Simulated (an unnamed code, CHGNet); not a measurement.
# HgSe (P3₂21, No. 154; start mp-1018722; cinnabar type, which HgSe takes under pressure; at ambient pressure it is zincblende): properties by level of theory

| level (code) | lattice parameter a (Å) | lattice parameter c (Å) |
|---|---|---|
| CHGNet 0.3.0 (CHGNet) | 4.438 | 10.766 |
| PBEsol (unnamed code) | 4.259 | 9.673 |
| PBE-D3(BJ) (unnamed code) | 4.280 | 9.770 |
| PBE-D4 (unnamed code) | 4.282 | 9.774 |

Caveats: the CHGNet 0.3.0 relaxation kept the start's symmetry, so its cell can be a saddle point above a distorted one. The unnamed code's density-functional and Hartree–Fock values are scalar-relativistic unless marked +SOC, with PAW data made under PBE.

Computed values are for the static lattice.

A start named mp-… is a Materials Project structure, which can be a computed phase never made.

The unnamed code is an electronic-structure program.
